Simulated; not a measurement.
The reference is Ge in the diamond structure (space group Fd-3m, No. 227; a = 5.676 Å).

Method: Kohn–Sham DFT with the PBEsol functional, run with PAW and 420 eV plane waves, no spin-orbit coupling.

The change: cell and atoms relaxed at a pressure of 30 GPa.

**Question.** What happens to the valley order?

**Answer.** The valley order (the lowest conduction-band minima on the path, energy above the VBM) becomes: a point along ⟨100⟩, at 0.81 of the way from Γ to X, 0.06 eV; L along ⟨111⟩ 0.94 eV. Without pressure, PBEsol wrongly leaves Ge without a gap, with filled and empty bands touching at Γ.

The levels and masses belong to the bands next to the band gap. Load acts through the strain it causes; cell and atoms are relaxed under it. Stability against distortions was not tested. Measured, Ge leaves this structure (for the β-tin structure) near 10.6 GPa (room temperature; as listed in arXiv:1906.07825).
